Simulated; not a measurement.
Base system: SrO in the rock salt structure (space group Fm-3m, No. 225; a = 5.122 Å). Axes: x, y, z lie along the cube axes.

The values are results of DFT with PBEsol, PAW potentials and a 420 eV plane-wave cutoff, spin-orbit coupling left out, not measurements.

Strains are applied to the cell and any free atomic positions relax.

One change was made to it. Results:

The energy goes up by 0.8 meV/atom; the shortest interatomic distance stays 2.561 Å; the valence-band top at Γ (three highest levels, from the VBM) becomes 0.00, -0.02, -0.04 eV (base: 0.00, 0.00, 0.00 eV); the band gap decreases by 0.02 eV, from 3.20 eV to 3.18 eV; the pressure (mean of the normal stresses, compression positive) stays essentially unchanged (0.00 GPa against -0.01 GPa).

**Question.** Which of these changes matches the shifts?
(A) tensor shear ε_xy = +1.43 %
(B) tensor shear ε_xy = +0.86 %
(C) tensor shear ε_xy = +1.71 %
(D) tensor shear ε_xy = +2.00 %

**Answer.** B, tensor shear ε_xy = +0.86 %. For comparison, the energy relative to the base in the other runs: tensor shear ε_xy = +2.00 % gives +4.6 meV/atom; tensor shear ε_xy = +1.71 % gives +3.3 meV/atom; tensor shear ε_xy = +1.43 % gives +2.3 meV/atom.

No phonon test of stability was made.
